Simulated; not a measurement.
**Response to strain in ScAl3**

Start from ScAl$_{3}$ in the Cu3Au type structure (space group Pm-3m, No. 221; a = 4.107 Å; relaxed with 0.1 eV smearing). Axes: x, y, z lie along the cube axes.

Strains are applied to the cell and any free atomic positions relax; under biaxial strain the out-of-plane vector relaxes too.

Computed with PBE, no SOC.

Notes on the quantities. pressure: mean of the normal stresses, compression positive; energy relative to the base: free energy F.

```csv
variant,pressure,energy relative to the base,space group
base,0.0 GPa,0 meV/atom,Pm-3m (No. 221)
"biaxial strain −0.97 %, plane normal [110], relaxed out of plane",1.4 GPa,+2.1 meV/atom,Cmmm (No. 65)
isotropic strain −5.21 %,19.2 GPa,+134 meV/atom,Pm-3m (No. 221)
isotropic strain +4.33 %,-8.4 GPa,+69 meV/atom,Pm-3m (No. 221)
uniaxial strain ε_yy = −0.95 %,0.8 GPa,+0.9 meV/atom,P4/mmm (No. 123)
uniaxial strain ε_zz = +1.08 %,-0.9 GPa,+1.1 meV/atom,P4/mmm (No. 123)
uniaxial strain ε_zz = +5.33 %,-3.8 GPa,+25 meV/atom,P4/mmm (No. 123)
tensor shear ε_yz = +2.43 %,0.3 GPa,+9.0 meV/atom,Cmmm (No. 65)
tensor shear ε_yz = +0.75 %,0.0 GPa,+0.9 meV/atom,Cmmm (No. 65)
tensor shear ε_xz = +0.73 %,0.0 GPa,+0.8 meV/atom,Cmmm (No. 65)
```

Stability against distortions was not tested. All final runs are without spin polarisation.
